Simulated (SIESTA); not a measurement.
**A self-consistent single point of TiAl (P1, 2 atoms in the cell) with SIESTA**

Level of theory: GGA PBE, numerical atomic orbitals TZP, PseudoDojo PBE standard norm-conserving potentials (rewritten from UPF to PSML) (SIESTA).

The input file:

```
# files in the folder: Ti.psml Al.psml (PseudoDojo PBE standard)
SystemName  TiAl
SystemLabel TiAl

NumberOfAtoms                2
NumberOfSpecies              2
%block ChemicalSpeciesLabel
  1 22 Ti
  2 13 Al
%endblock ChemicalSpeciesLabel
LatticeConstant              1.0 Bohr
%block LatticeVectors
     5.347924933    0.000000000    0.000000000
     0.000000000    5.347924933    0.000000000
     0.000000000    0.000000000    7.691185327
%endblock LatticeVectors
AtomicCoordinatesFormat      Fractional
%block AtomicCoordinatesAndAtomicSpecies
     0.003717000   -0.015370000    0.011852000  1
     0.496283000    0.515370000    0.488148000  2
%endblock AtomicCoordinatesAndAtomicSpecies

XC.functional                GGA
XC.authors                   PBE
PAO.BasisSize                TZP
PAO.EnergyShift              0.01 Ry
MeshCutoff                   300 Ry
%block kgrid.MonkhorstPack
    8   0   0  0.0
    0   8   0  0.0
    0   0   6  0.0
%endblock kgrid.MonkhorstPack
OccupationFunction           FD
ElectronicTemperature        136.0 meV

MaxSCFIterations             150
SCF.Mixer.Method             Pulay
SCF.Mixer.Weight             0.2
SCF.Mixer.History            8
SCF.DM.Tolerance             1.0E-04
Diag.ParallelOverK           true
WriteForces                  true
Charge.Mulliken              end
```

Output (repeated stretches shortened):

```
reinit: Reading from file input.fdf

reinit: System Name: TiAl
reinit: System Label: TiAl

coor:   Atomic-coordinates input format  =     Fractional

siesta: Atomic coordinates (Bohr) and species
siesta:      0.01988  -0.08220   0.09116  1        1
siesta:      2.65408   2.75616   3.75444  2        2

siesta: System type = bulk

initatomlists: Number of atoms, orbitals, and projectors:      2    42    36

siesta: ******************** Simulation parameters ****************************
redata: Spin configuration                          = none
redata: Time-Reversal Symmetry                      = T
redata: Number of Atomic Species                    =        2
redata: Mesh Cutoff                                 =   300.0000 Ry
redata: Net charge of the system                    =     0.0000 |e|
redata: Min. number of SCF Iter                     =        0
redata: Max. number of SCF Iter                     =      150
redata: SCF convergence failure will abort job
redata: SCF mix quantity                            = Hamiltonian
redata: Mix DM or H after convergence               =   F
redata: Recompute H after scf cycle                 =   F
redata: Mix DM in first SCF step                    =   T
redata: No kicks to SCF
redata: DM Mixing Weight for Kicks                  =     0.5000
redata: Require Harris convergence for SCF          =   F
redata: Harris energy tolerance for SCF             =     0.000100 eV
redata: Require DM convergence for SCF              =   T
redata: DM tolerance for SCF                        =     0.000100
redata: Require EDM convergence for SCF             =   F
redata: EDM tolerance for SCF                       =     0.001000 eV
redata: Require H convergence for SCF               =   T
redata: Hamiltonian tolerance for SCF               =     0.001000 eV
redata: Require (free) Energy convergence for SCF   =   F
redata: (free) Energy tolerance for SCF             =     0.000100 eV
   [... lines left out ...]
diag: Parallel distribution                         =     1 x     1
diag: Used triangular part                          = Lower
diag: Absolute tolerance                            =  0.100E-15
diag: Orthogonalization factor                      =  0.100E-05
diag: Memory factor                                 =  1.0000

superc: Internal auxiliary supercell:     7 x     7 x     5  =     245
superc: Number of atoms, orbitals, and projectors:    490  10290   8820

                        Single-point calculation

superc: Internal auxiliary supercell:     7 x     7 x     5  =     245
superc: Number of atoms, orbitals, and projectors:    490  10290   8820

outcell: Unit cell vectors (Ang):
        2.830000    0.000000    0.000000
        0.000000    2.830000    0.000000
        0.000000    0.000000    4.070000

outcell: Cell vector modules (Ang)   :    2.830000    2.830000    4.070000
outcell: Cell angles (23,13,12) (deg):     90.0000     90.0000     90.0000
outcell: Cell volume (Ang**3)        :     32.5962
new_DM -- step:     1
Initializing Density Matrix...

Attempting to read DM from file... Failed...
DM filled with atomic data:

InitMesh: MESH = 30 x 30 x 48 = 43200
InitMesh: Mesh cutoff (required, used) =   300.000   310.579 Ry

stepf: Fermi-Dirac step function
        iscf     Eharris(eV)        E_KS(eV)     FreeEng(eV)     dDmax    Ef(eV) dHmax(eV)
   scf:    1    -1663.162427    -1676.208046    -1676.302495  1.675399 -4.704454  8.734054
   scf:    2    -1679.017932    -1678.076777    -1678.177360  0.119258 -5.379136  2.380276
   scf:    3    -1678.293653    -1678.222285    -1678.328009  0.051583 -5.586942  0.495727
   scf:    4    -1678.271936    -1678.257144    -1678.367263  0.071293 -5.614347  0.307274
   scf:    5    -1678.216681    -1678.246392    -1678.357810  0.018650 -5.714115  0.615571
   scf:    6    -1678.258872    -1678.259363    -1678.369447  0.012234 -5.635781  0.135360
   scf:    7    -1678.260111    -1678.259772    -1678.369808  0.002117 -5.643722  0.074180
   scf:    8    -1678.259847    -1678.259851    -1678.369966  0.001194 -5.650556  0.013495
   scf:    9    -1678.259805    -1678.259830    -1678.369972  0.000263 -5.651906  0.001097
   scf:   10    -1678.259831    -1678.259830    -1678.369972  0.000063 -5.652071  0.000144
SCF Convergence by DM+H criterion
max |DM_out - DM_in|         :     0.0000634449
max |H_out - H_in|      (eV) :     0.0001442516
SCF cycle converged after 10 iterations

Using DM_out to compute the final energy and forces

siesta: E_KS(eV) =            -1678.2598

siesta: E_KS - E_eggbox =     -1678.2598

siesta: Atomic forces (eV/Ang):
     1   -0.096647    0.367251   -0.551915
     2    0.090073   -0.364548    0.551786
   Tot   -0.006574    0.002704   -0.000130
   Max    0.551915
   Res    0.386070    sqrt( Sum f_i^2 / 3N )
   Max    0.551915    constrained

Stress tensor Voigt[x,y,z,yz,xz,xy] (kbar):       12.27       13.11       17.89        7.19       -1.80        0.81
(Free)E + p*V (eV/cell)    -1678.6634
Target enthalpy (eV/cell)    -1678.3700

siesta: Program's energy decomposition (eV):
siesta: Ebs     =      -414.575955
siesta: Eions   =      2553.130440
siesta: Ena     =       428.348808
siesta: Ekin    =       666.238341
siesta: Enl     =        23.608245
siesta: Eso     =         0.000000
siesta: Edftu   =         0.000000
siesta: DEna    =        23.754693
siesta: DUscf   =         0.581228
siesta: DUext   =         0.000000
siesta: Ex      =      -246.767090
siesta: Ec      =       -20.893616
siesta: Exc     =      -267.660706
siesta: Eharris =     -1678.259831
siesta: Etot    =     -1678.259830
siesta: FreeEng =     -1678.369972

siesta: Atomic forces (eV/Ang):
siesta:      1   -0.096647    0.367251   -0.551915
siesta:      2    0.090073   -0.364548    0.551786
siesta: ----------------------------------------
siesta:    Tot   -0.006574    0.002704   -0.000130

siesta: Stress tensor (static) (eV/Ang**3):
siesta:     0.007656    0.000506   -0.001123
siesta:     0.000506    0.008181    0.004485
siesta:    -0.001123    0.004485    0.011165

siesta: Cell volume =         32.596223 Ang**3

siesta: Pressure (static):
siesta:                Solid            Molecule  Units
siesta:          -0.00009803         -0.00017046  Ry/Bohr**3
siesta:          -0.00900085         -0.01565129  eV/Ang**3
siesta:         -14.42095213        -25.07612859  kBar

mulliken: Atomic and Orbital Populations:

Species: Ti
Atom  Qatom  Qorb
               3s      4s      4s      4s      3py     3pz     3px     4py
               4pz     4px     3dxy    3dyz    3dz2    3dxz    3dx2-y2 3dxy
               3dyz    3dz2    3dxz    3dx2-y2 3dxy    3dyz    3dz2    3dxz
               3dx2-y2
   1 11.560   1.834   0.042  -0.105   0.451   1.968   1.960   1.968   0.306
              0.293   0.305   0.333   0.477   0.398   0.478   0.791  -0.072

             -0.077  -0.054  -0.078  -0.102   0.077   0.101   0.084   0.102

              0.080

Species: Al
Atom  Qatom  Qorb
               3s      3s      3s      3py     3pz     3px     3py     3pz
               3px     3py     3pz     3px     3Pdxy   3Pdyz   3Pdz2   3Pdxz
               3Pdx2-y2
   2  3.440   0.500  -0.141   0.654  -0.070   0.129  -0.076   0.007  -0.135
              0.010   0.560   0.781   0.562   0.101   0.088   0.177   0.087

              0.207

mulliken: Qtot =       15.000

Mulliken Atomic Populations:
Atom #   charge [q] valence [e]  Species
     1     0.439662   11.560338  Ti
     2    -0.439662    3.439662  Al
 Total    -0.000000
```

The run converged in 10 iterations.

The starting cell has typed, rounded lattice constants, without a prior relaxation at this level. Its atoms were displaced at random from the sites of space group no. 123. Spin polarisation is off. Values carry the incompleteness of an atom-centred basis.

Cost on one core of a shared machine: roughly 50 s.
